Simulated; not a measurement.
Take PbTiO$_{3}$ (space group P4mm, No. 99) as the base.

```cif
data_O3PbTi
_chemical_formula_sum 'Ti1 Pb1 O3'
_space_group_name_H-M_alt 'P 1'
_space_group_IT_number 1
_cell_length_a 3.86044
_cell_length_b 3.86044
_cell_length_c 4.26010
_cell_angle_alpha 90.000
_cell_angle_beta 90.000
_cell_angle_gamma 90.000
loop_
_space_group_symop_operation_xyz
  'x, y, z'
loop_
_atom_site_label
_atom_site_type_symbol
_atom_site_fract_x
_atom_site_fract_y
_atom_site_fract_z
_atom_site_occupancy
Ti1 Ti 0.50000 0.50000 0.46587 1
Pb1 Pb 0.00000 0.00000 0.00599 1
O1 O 0.50000 0.50000 0.87936 1
O2 O 0.50000 0.00000 0.37739 1
O3 O 0.00000 0.50000 0.37739 1
```

Levels (PAW): PBEsol (420 eV, no SOC); HSE06 (420 eV, without spin-orbit coupling).

Its gap is 1.70 eV with PBEsol and 2.93 eV with HSE06.

It is then changed as follows: hydrostatic tension (pressure −1 GPa).

With PBEsol the gap becomes 1.77 eV.

Task: If the HSE06 correction stayed the same, what would the HSE06 gap be, and what does the HSE06 run give?

Result: A rigid correction of +1.23 eV gives 3.00 eV. The HSE06 run gives 3.04 eV, so the correction itself changes by +0.04 eV.

Single points use the geometry relaxed with PBEsol. HSE06 was sampled on its mesh, a few special points and the semilocal edge points, so its gap is an upper bound. With Pb present, leaving out spin-orbit coupling can change the band edges. Load acts through the strain it causes; cell and atoms are relaxed under it. Stability against distortions was not tested. The final runs are not spin-polarised.
